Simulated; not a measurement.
Starting structure for Li on the (111) surface of silicon (2x1 π-bonded chains, buckling started the other way; a constructed slab, bottom: 2 H on 2 bottom sites), one in a cell of 52 Å², started at the site 'over Si at depth 1.3 Å #2'.

```
CELL_PARAMETERS angstrom
      7.73575     0.00000     0.00000
      0.00000     6.69935     0.00000
      0.00000     0.00000    31.00000
ATOMIC_POSITIONS crystal
  Si 0.00000 0.00000 0.35909
  Si 0.50000 0.00000 0.35909
  Si 0.25000 0.50000 0.35909
  Si 0.75000 0.50000 0.35909
  Si 0.00000 0.33333 0.38456
  Si 0.50000 0.33333 0.38456
  Si 0.25000 0.83333 0.38456
  Si 0.75000 0.83333 0.38456
  Si 0.00000 0.33718 0.46036
  Si 0.50000 0.33718 0.46036
  Si 0.25000 0.82915 0.46124
  Si 0.75000 0.82915 0.46124
  Si 0.25000 0.16598 0.48307
  Si 0.75000 0.16598 0.48307
  Si 0.00000 0.66697 0.48922
  Si 0.50000 0.66697 0.48922
  Si 0.25000 0.16478 0.55788
  Si 0.75000 0.16478 0.55788
  Si 0.00000 0.66551 0.56753
  Si 0.50000 0.66551 0.56753
  Si 0.00000 0.01223 0.58651
  Si 0.50000 0.01223 0.58651
  Si 0.25000 0.48623 0.59004
  Si 0.75000 0.48623 0.59004
  Si 0.00000 0.13023 0.65930
  Si 0.50000 0.13023 0.65930
  Si 0.25000 0.33737 0.66151
  Si 0.75000 0.33737 0.66151
  Si 0.00000 0.83527 0.70252
  Si 0.50000 0.83527 0.70252
  Si 0.25000 0.66701 0.68496
  Si 0.75000 0.66701 0.68496
  H  0.00000 0.00048 0.31059
  H  0.50000 0.00048 0.31059
  H  0.25000 0.49986 0.31055
  H  0.75000 0.49986 0.31055
  Li 0.00000 0.13023 0.74962
```

Level of theory: PBE (plane waves to 420 eV, PAW).

Set-up: 37 atoms, 12.2 Å thick at the start with caps and adatoms under the adsorbate (thin: gaps and levels are the slab's own); mesh 3x3x1; 0.01 eV smearing; dipole correction on; 20 atoms held, the rest relaxed; held to the start's symmetry, so lower structures may exist; spin-polarised, no spin-orbit, no U, no dispersion correction. Held atoms (counted from 1): 1, 2, 3, 4, 5, 6, 7, 8, 9, 10, 11, 12, 13, 14, 15, 16, 33, 34, 35, 36.

Question: Which atoms move most when this structure relaxes, how far, and what energy is gained?

Answer: the energy falls by 0.54 eV. The run ends with a moment of 0.3 μB a cell, a value that depends on the mesh. At the end it is bonded to 5 Si. In PBE it is, or lies within 0.03 eV of, the lowest of the starts that converged. Moves over a fifth of the largest (Å, atoms counted from 1):

| atom | Δx | Δy | Δz |
|---|---|---|---|
| Li37 | 0.00 | 2.24 | -0.98 |

Path of the relaxation:

| step | E − E_final (eV) | largest force component (eV/Å) |
|---|---|---|
| 1 | 0.542 | 0.428 |
| 3 | 0.372 | 0.140 |
| 5 | 0.302 | 0.078 |
| 7 | 0.268 | 0.080 |
| 10 | 0.190 | 0.224 |
| 12 | 0.077 | 0.232 |
| 15 | 0.006 | 0.081 |
| 17 | 0.000 | 0.018 |
